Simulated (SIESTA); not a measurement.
# Several settings converged on a (001) slab of Be (cut from a parent of space group no. 194; 6 atoms in the cell)

```xyz
6
Lattice="2.2786 0.0000 0.0000 -1.1393 1.9733 0.0000 0.0000 0.0000 22.9052" Properties=species:S:1:pos:R:3 pbc="T T T"
Be     1.1393     0.6578     7.0000
Be     0.0000     1.3155     8.7810
Be     1.1393     0.6578    10.5621
Be     0.0000     1.3155    12.3431
Be     1.1393     0.6578    14.1242
Be     0.0000     1.3155    15.9052
```

Base method: GGA PBE, numerical atomic orbitals DZP, PseudoDojo PBE standard norm-conserving potentials (rewritten from UPF to PSML) (SIESTA 5.4.2).

Base settings: XC.functional = GGA; XC.authors = PBE; potentials = PseudoDojo PBE standard; PAO.BasisSize = DZP; PAO.EnergyShift = 0.005 Ry; MeshCutoff = 350 Ry; kgrid.MonkhorstPack = 15 15 1; OccupationFunction = FD; ElectronicTemperature = 100 meV; PAO.Polarization.NonPerturbative = true.

Core times come from one kind of shared machine, to one figure; runs under 30 s give none. Along the k-point ladder they scatter too much to rank the meshes by cost.

**The k-point mesh**

Only quantities that move along the ladder and can be compared are tabulated.

| kgrid.MonkhorstPack | free energy less the last step's (meV/atom) | largest difference of a force vector from the last step's (eV/Å) | core time / last (rough) |
|---|---|---|---|
| 3 3 1 | 344.90 | 0.417 | 0.7 |
| 5 5 1 | -50.98 | 0.235 | 0.4 |
| 8 8 1 | -12.63 | 0.095 | 0.4 |
| 10 10 1 | 9.91 | 0.040 | 0.5 |
| 14 14 1 | -0.95 | 0.031 | 0.3 |
| 15 15 1 | -0.81 | 0.028 | 0.6 |
| 19 19 1 | 1.12 | 0.011 | 0.4 |
| 43 43 1 | 0.00 | 0.000 | 1 |

Coarsest kgrid.MonkhorstPack that holds the forces within 0.02 eV/Å: not settled: the last two steps still differ by 0.011 eV/Å, over half the tolerance, so the ladder does not show it.

Coarsest kgrid.MonkhorstPack that holds the free energy within 5 meV/atom of the last step, with all finer ones: 14 14 1; the step before is off by 9.9 meV/atom.

**The depth of the slab**

On the (001) slab of Be (cut from a parent of space group no. 194; 2 atoms in the cell), and deeper slabs.

Surface energy = (E_slab − N e_bulk)/2A, with e_bulk from the bulk crystal on its finest mesh (9529 k-points); errors per atom of slab and bulk, whose meshes differ, grow with N.

The mesh stays at the base's, so the ladder's end is converged at best in this setting alone.

Only quantities that move along the ladder and can be compared are tabulated; forces are left out, as grid noise moves with the cell.

```csv
atoms,unrelaxed surface energy (J/m²),core time / last (rough)
2,2.893,–
4,2.781,–
6,2.631,0.4
8,2.575,0.4
10,2.553,0.6
12,2.541,0.8
16,2.531,1
```

Smallest size that holds the unrelaxed surface energy within 0.05 J/m² of the last step, with all finer ones: 8, at about 0.4 of the last step's time; the step before is off by 0.10 J/m².

On the base run: the starting cell has typed, rounded lattice constants, without a prior relaxation at this level. The slab is cut from that crystal, and its faces are unrelaxed. Its lattice was rescaled by up to half a per cent. Values carry the incompleteness of an atom-centred basis, which tends to make surface energies too high, as surface atoms have fewer neighbours' orbitals to draw on than bulk atoms.
